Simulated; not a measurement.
We consider BaFI (P4/nmm, No. 129), described by G0W0@PBEsol (hard PAW, contour deformation).

The cell has the measured lattice parameters. Conventional cell: a = 4.6540 Å, b = 4.6540 Å, c = 7.9620 Å, α = 90.00°, β = 90.00°, γ = 90.00°.

The quasiparticle gap at Γ at a fixed k mesh 2×2×2:

```json
[
 {"response cutoff": "105 eV, 774 empty bands", "value (eV)": "5.749"},
 {"response cutoff": "140 eV, 1192 empty bands", "value (eV)": "5.826"},
 {"response cutoff": "175 eV, 1665 empty bands", "value (eV)": "5.864"},
 {"response cutoff": "210 eV, 2189 empty bands", "value (eV)": "5.887"}
]
```

Taking the value to converge with the response cutoff E as E^(−3/2), extrapolate from the last two rows.

With y = y∞ + c/w and weights w = 2315 and 3043 for the last two rows, y∞ = (w2 y2 − w1 y1)/(w2 − w1) = (3043 × 5.887 − 2315 × 5.864)/728 = 5.960 eV, which lies 0.073 beyond the last row. Successive pairs of rows give 5.969, 5.960, 5.960. The limit also hangs on the law assumed, so its last digits aren't firm.

The other settings are not extrapolated, so this is the limit in one setting alone.

Spin–orbit coupling is not included.

The program is a quantum-chemistry and plane-wave code.
